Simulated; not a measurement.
**Nb vacancy in rock-salt NbN, held cubic**

These are PBE, PAW (plane waves to 420 eV) values and carry that method's errors. Details: 64-site cell; 4×4×4 shifted k-points; start: the Nb site; not converged in cell size; the relaxation kept the symmetry of the starting site.

Neighbours after relaxation, in Å: of the emptied site: N 2.16, N 2.16, N 2.16, N 2.16, N 2.16, N 2.16.

Formation energies E_f are those of the neutral cell. Chemical conditions: N-rich (Δμ(Nb) = -1.91 eV; only phases computed here count, gases as isolated molecules at 0 K); Nb-rich (Δμ(Nb) = 0.00 eV; only phases computed here count, gases as isolated molecules at 0 K). Reference phases: Nb: bcc Nb. The ideal rock-salt host is dynamically unstable in PBE at 0 K and is held here by symmetry, which can bias E_f. A negative E_f means that the host is unstable to losing Nb under those conditions, so it isn't a dilute-defect energy of a stable crystal.

```tsv
charge	moment (μB)	point group	largest move off a lattice site (Å)	E_f, N-rich (eV)	E_f, Nb-rich (eV)
0	not spin-polarised	Oh	0.09	-1.75	0.16
```

Point groups are those of the whole cell at tolerances of 0.03 and 0.1 Å ("near" where only the looser one holds); none is given for unsettled states.

All states together cost roughly 5 core-minutes.
